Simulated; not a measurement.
BN (R3m), PBEsol+D3BJ, rigid bands: N_v = 3.58e20 cm⁻³ at 300 K and a hole conductivity mass of 0.667 mₑ along x (a = (1.25, 0.72, 3.19) Å; b = (-1.25, 0.72, 3.19) Å; c = (0.00, -1.44, 3.19) Å).

Task: For 1e17 holes per cm³ at 300 K, place the Fermi level, estimate the Seebeck coefficient of a parabolic band with constant τ, and give mobility and conductivity for τ = 50 fs.

Result: The level lies k_BT ln(N_v/p) = 0.212 eV above the valence-band maximum. S ≈ +(k_B/e)[ln(N_v/p) + 5/2] = 921 μV/K, against 897 μV/K from the full bands (mean over directions). μ = eτ/m = 132 cm²/(V·s) and σ = peμ = 2.11 S/cm. τ is assumed, not computed.

Band transport and this doping are assumed; polarons and phonon drag are left out. Spin-orbit coupling is left out. Geometry: cell and atoms relaxed with PBEsol+D3(BJ).

Computed structure, not matched to a measured one here, so possibly hypothetical: BN (R3m).
